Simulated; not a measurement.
H on the 1x1 (100) surface of rock-salt TiN (cut with top plane N + Ti), one in a 2x2 cell, energies for each (36.1 Å²). Energies are against ½ H2(g), without zero-point or thermal terms; each row is named by its start.

Host crystal: rock-salt TiN, a metal or without a clear band gap (PBE).

These are PBE (plane waves to 420 eV, PAW) values and carry that method's errors.

Slab: 33 atoms, 6.5 Å thick at the start under the adsorbate (thin: gaps and levels are the slab's own); k 5x5x1, smearing 0.1 eV, dipole-corrected; 16 atoms held, the rest relaxed; each run with such symmetry as its start has; no spin, no spin-orbit, no U, no dispersion correction.

A negative adsorption energy means that the adsorbate is more stable on the surface than in its reference. Starts that drift may end in the same place. Heights count from the host atoms within 0.3 Å of the top one.

```csv
starting site,E_ads (eV),height (Å),nearest host atom (Å),bonded to,Δ work function (eV),lateral drift (Å)
top N,0.60,1.04,N 1.04,N,-0.36,0.0
top Ti,0.33,1.88,Ti 1.76,Ti,1.62,0.0
hollow N-N-Ti-Ti,(withheld),1.54,Ti 2.07,2 Ti,1.03,0.0
bridge N-Ti (span 2.1 Å),0.33,1.88,Ti 1.76,Ti,1.63,1.0
```

**Question.** Some entries are withheld; supply them.

**Answer.** 
- hollow N-N-Ti-Ti, E_ads (eV): 0.79
